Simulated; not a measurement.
The work function (top / bottom face where they differ) in a series of structures.

Cell A: a slab of Pt (fcc, Fm-3m) cut along (111), 15 atoms, hexagonal cell of 4.86 Å (20.5 Å²), symmetry P-3m1 within 0.02 Å, 9.2 Å thick under 16 Å of vacuum, in-plane vectors held at the crystal's; planes from bottom to top: Pt3 × 5; all atoms within 0.5 Å of the crystal's sites, so no reconstruction; spin state with PBE: run without spin, k-point mesh 11×11×1.
```xyz
15
Lattice="4.8645 0.0000 0.0000 2.4322 4.2128 0.0000 0.0000 0.0000 25.1725" Properties=species:S:1:pos:R:3 pbc="T T T"
Pt     0.8107     1.4043     8.0068
Pt     0.0000     0.0000    10.3159
Pt     1.6215     0.0000    12.5863
Pt     0.8107     1.4043    14.8566
Pt     0.0000     0.0000    17.1657
Pt     3.2430     2.8085     8.0068
Pt     2.4322     1.4043    10.3159
Pt     4.0537     1.4043    12.5863
Pt     3.2430     2.8085    14.8566
Pt     2.4322     1.4043    17.1657
Pt     3.2430     0.0000     8.0068
Pt     4.8645     2.8085    10.3159
Pt     1.6215     2.8085    12.5863
Pt     3.2430     0.0000    14.8566
Pt     4.8645     2.8085    17.1657
```

Cell B: a slab of Pt (fcc, Fm-3m) cut along (111), 16 atoms, hexagonal cell of 4.86 Å (20.5 Å²), symmetry P31m within 0.02 Å, 11.3 Å thick under 16 Å of vacuum, in-plane vectors held at the crystal's; planes from bottom to top: Pt3 × 5 | I; added, foreign or displaced atoms, above the top plane: I bound to 3 Pt at 2.75 Å; spin state with PBE: run without spin, k-point mesh 11×11×1.
```
Pt15I
1.0
    4.86447     0.00000     0.00000
    2.43224     4.21276     0.00000
    0.00000     0.00000    27.28414
Pt I
15 1
Cartesian
  0.81149   1.40297   7.99570
  0.00263   0.00000  10.30443
  1.62149   0.00000  12.59947
  0.80355   1.41672  14.86191
 -0.05147   0.00000  17.16675
  3.24372   2.80979   7.99570
  2.43092   1.40198  10.30443
  4.05373   1.40425  12.57383
  3.23578   2.79604  14.86191
  2.45797   1.44883  17.16675
  3.24150   0.00000   7.99570
  4.86316   2.81078  10.30443
  1.62149   2.80850  12.57383
  3.25738   0.00000  14.86191
  4.89021   2.76393  17.16675
  1.62149   0.00000  19.34468
```

All numbers come from an electronic-structure code, plane waves with PAW, its PAW set soft_1, cutoff 420 eV, 500 eV for r2SCAN. The structures are at rest with PBE, within the held lattices; other levels are single points on them. Neutral cells; Fermi-Dirac smearing of at most 0.10 eV in the solids, energies taken to zero width. The lattices are those relaxed with PBE, so at other levels the solids can be strained, which adds to the spread. No structure search was made; lower ones may exist. Spin-orbit coupling is left out. No correction for cell size. A dispersion term ran beside these levels; it doesn't touch the electrons. Vacuum level less Fermi level; the slabs are metallic.

Q: Predict the work function (top / bottom face where they differ) (eV) of each cell with r2SCAN.

A: 
| system | r2SCAN |
|---|---|
| A | 5.73 |
| B | 4.48 / 5.72 |

With r2SCAN the top face's value of A exceeds that of B by 1.25 eV.

Q: Does the picture change with the functional?

A: 
| system | PBE |
|---|---|
| A | 5.67 |
| B | 4.34 / 5.66 |

With PBE the top face's value of A exceeds that of B by 1.33 eV.
